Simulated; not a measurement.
Reference: SiC (F-43m), PBE with spin-orbit coupling, rigid bands (plane waves, PAW); axes and stresses refer to this cell.

```
CELL_PARAMETERS angstrom
      0.00000     2.17843     2.17843
      2.17843     0.00000     2.17843
      2.17843     2.17843     0.00000
ATOMIC_POSITIONS crystal
  Si 0.00000 0.00000 0.00000
  C  0.25000 0.25000 0.25000
```

The Seebeck coefficient, n-type 1e19 cm⁻³ is -250 μV/K and the electron conductivity mass comes out as 0.30 mₑ. The Seebeck coefficient, p-type 1e19 cm⁻³ is 444 μV/K.

```json
[
 {"Change": "biaxial stress in (001) of -20 GPa (compression positive)", "Seebeck coefficient, n-type 1e19 cm⁻³": "___", "electron conductivity mass": "0.33 mₑ", "Seebeck coefficient, p-type 1e19 cm⁻³": "223 μV/K"},
 {"Change": "hydrostatic pressure of -15 GPa (compression positive)", "Seebeck coefficient, n-type 1e19 cm⁻³": "-255 μV/K", "electron conductivity mass": "0.31 mₑ", "Seebeck coefficient, p-type 1e19 cm⁻³": "___"},
 {"Change": "uniaxial stress along [001] of 15 GPa (compression positive)", "Seebeck coefficient, n-type 1e19 cm⁻³": "-166 μV/K", "electron conductivity mass": "0.31 mₑ", "Seebeck coefficient, p-type 1e19 cm⁻³": "241 μV/K"},
 {"Change": "uniaxial stress along [110] of -15 GPa (compression positive)", "Seebeck coefficient, n-type 1e19 cm⁻³": "-170 μV/K", "electron conductivity mass": "0.31 mₑ", "Seebeck coefficient, p-type 1e19 cm⁻³": "355 μV/K"},
 {"Change": "uniaxial stress along [110] of 15 GPa (compression positive)", "Seebeck coefficient, n-type 1e19 cm⁻³": "___", "electron conductivity mass": "0.30 mₑ", "Seebeck coefficient, p-type 1e19 cm⁻³": "___"},
 {"Change": "uniaxial stress along [110] of 5 GPa (compression positive)", "Seebeck coefficient, n-type 1e19 cm⁻³": "-227 μV/K", "electron conductivity mass": "0.30 mₑ", "Seebeck coefficient, p-type 1e19 cm⁻³": "396 μV/K"}
]
```

Question: What belongs in the gaps?

Answer: 
- biaxial stress in (001) of -20 GPa (compression positive), Seebeck coefficient, n-type 1e19 cm⁻³: -173 μV/K
- hydrostatic pressure of -15 GPa (compression positive), Seebeck coefficient, p-type 1e19 cm⁻³: 434 μV/K
- uniaxial stress along [110] of 15 GPa (compression positive), Seebeck coefficient, n-type 1e19 cm⁻³: -217 μV/K
- uniaxial stress along [110] of 15 GPa (compression positive), Seebeck coefficient, p-type 1e19 cm⁻³: 330 μV/K

Masses are for dilute carriers at 300 K, harmonic means over directions unless an axis is named. Seebeck coefficients are for the stated density at 300 K, with one relaxation time for all states and whether or not that doping can be reached. Stresses and pressures are the targets of the relaxation.  The structure type is held under load, also where the real crystal would transform.
